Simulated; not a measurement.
Base system: PbTiO₃ (space group P4mm, No. 99; a = 3.860 Å, c = 4.260 Å). Axes: x, y, z lie along a, b, c of the conventional cell.

The values are results of PBEsol/PAW, no spin-orbit coupling, not measurements.

Strains are applied to the cell and any free atomic positions relax.

One change was made to it. Results:

| quantity | base | after |
|---|---|---|
| band gap | 1.70 eV | 1.73 eV |
| pressure (mean of the normal stresses, compression positive) | 0.00 GPa | -0.33 GPa |

Task: Which of these changes matches the shifts?
A. isotropic strain +1.93 %
B. strain tensor (xx, yy, zz, yz, xz, xy) = (+0.55, −0.29, +0.36, −1.69, −0.80, −0.05) %
C. uniaxial strain ε_xx = −3.93 %

Result: B, strain tensor (xx, yy, zz, yz, xz, xy) = (+0.55, −0.29, +0.36, −1.69, −0.80, −0.05) %. For comparison, the band gap in the other runs: isotropic strain +1.93 % gives 1.79 eV; uniaxial strain ε_xx = −3.93 % gives 1.58 eV.

Spin-orbit coupling, missing from the scalar runs, can matter with Pb. No phonon test of stability was made. The final runs are not spin-polarised.
